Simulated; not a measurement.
Consider a periodic stack without vacuum, alpha cristobalite (0 0 1) on diamond (0 0 1) (film strained to the substrate, started from cuts of the bulks and a machine-learned relaxation): substrate slab C64, film Si8O14, surface cells [[2, 0], [2, 2]] and [[0, 1], [-1, 0]], film strained by -0.6 and -0.6 %, outermost planes C/C and Si/Si as cut, which need not be the usual terminations and can put a slab off its formula. Its start:

```xyz
86
Lattice="5.0509 0.0000 0.0672 0.0000 5.0509 0.0084 1.6548 0.6804 29.0737" Properties=species:S:1:pos:R:3 pbc="T T T"
C      5.2399     5.1228     1.7410
C      2.7143     5.1002     1.6838
C      5.2413     2.7788     1.8019
C      2.7116     2.7429     1.6422
C      1.4537     4.6823     0.9777
C      3.9969     4.6885     1.0072
C      1.4190     3.1648     0.8602
C      4.0443     3.1774     0.8849
C      3.9438     1.3992     3.4540
C      1.4315     1.3992     3.4210
C      3.9422     3.9164     3.5925
C      1.4317     3.9173     3.5601
C      5.2262     1.4113     2.5597
C      2.7023     1.4025     2.4830
C      5.2243     3.9331     2.7830
C      2.7000     3.9015     2.6996
C      5.1861     5.1974     5.3340
C      2.6607     5.1984     5.3082
C      5.1863     2.6353     5.3350
C      2.6606     2.6363     5.3065
C      1.4183     5.2043     4.3932
C      3.9288     5.2038     4.4263
C      1.4151     2.6339     4.3937
C      3.9319     2.6338     4.4270
C      3.8986     1.3876     7.1074
C      1.3706     1.3867     7.0738
C      3.8988     3.9135     7.0974
C      1.3700     3.9140     7.0639
C      5.1726     1.3881     6.2339
C      2.6471     1.3894     6.2050
C      5.1725     3.9157     6.2162
C      2.6468     3.9159     6.1882
C      5.1333     5.1721     8.9111
C      2.6111     5.1714     8.8700
C      5.1352     2.6481     8.9066
C      2.6070     2.6487     8.8652
C      1.3573     5.1720     7.9662
C      3.8864     5.1721     7.9977
C      1.3565     2.6511     7.9593
C      3.8856     2.6513     7.9947
C      3.8359     1.3891    10.6743
C      1.3293     1.3741    10.6405
C      3.8392     3.8987    10.6749
C      1.3257     3.9157    10.6411
C      5.1209     1.3830     9.7999
C      2.5958     1.3831     9.7543
C      5.1206     3.9087     9.8022
C      2.5955     3.9084     9.7594
C      5.0183     5.1698    12.4551
C      2.6035     5.1531    12.4839
C      5.1465     2.6396    12.4518
C      2.5022     2.6548    12.4770
C      1.3074     5.1661    11.5677
C      3.8138     5.1650    11.5541
C      1.3231     2.6464    11.5151
C      3.8285     2.6454    11.5965
C      3.8105     1.8579    14.0913
C      1.2490     0.8995    14.0656
C      3.8447     3.4088    14.2078
C      1.1922     4.3992    14.2093
C      5.0674     1.3790    13.3942
C      2.5408     1.3754    13.3978
C      5.0673     3.9006    13.3199
C      2.5416     3.9018    13.4274
Si     2.1447     1.3234    19.3131
Si     4.9675     3.9586    15.6493
Si     4.6824     1.4429    17.4989
Si     2.4279     3.8386    21.1679
O      1.9542     2.4666    20.4454
O      3.2663     1.7867    18.2234
O      5.2297     2.7447    16.6803
O      5.7790     1.0690    18.6307
O      2.5845     4.9908    20.0350
O      4.4574     0.1680    16.5100
Si     1.8484     1.2340    26.5890
Si     4.9047     4.1201    23.0194
Si     4.4175     1.5947    24.7974
Si     1.8969     3.7670    28.4511
O      1.9045     2.3042    27.8001
O      2.9121     1.6017    25.4198
O      4.8438     3.0683    24.2646
O      5.4224     1.1728    25.9993
O      1.3516     4.2262    22.3271
O      2.1432     4.8162    27.2510
O      3.8823     3.6281    21.8583
O      4.4772     0.5353    23.5696
```

The start was prepared with a machine-learned potential, and the result is one local minimum of a relaxation without spin polarisation, with the in-plane cell held and forces under 0.04 eV/Å; the film can end far from its bulk form.

These are PBE (plane waves to 420 eV, PAW) values and carry that method's errors. No spin–orbit coupling; PBE gaps are too small against experiment. Its k-point mesh 5×5×1, Fermi–Dirac width 0.05 eV.

Question: Predict the relaxed interface.

Answer: 
```
Item                                                                                                       Value
-------------------------------------------------------------------------------  -------------------------------
interface area                                                                                           25.5 Å²
period                                                                                                   29.05 Å
gaps between the outermost planes at the two interfaces                                          1.44 and 1.45 Å
C–Si contacts across the interfaces within 1.22 times the sum of covalent radii                   4, mean 1.93 Å
spin-polarised check at this geometry                                            keeps a moment, energy -0.92 eV
slope of the mean potential energy in the substrate                                               +4.5 MV/cm × e
```

The geometry and the slope belong to the state without spin polarisation. With spin, the energy is lower and some forces at this geometry exceed 1 eV/Å, so the spin-polarised interface would relax further.
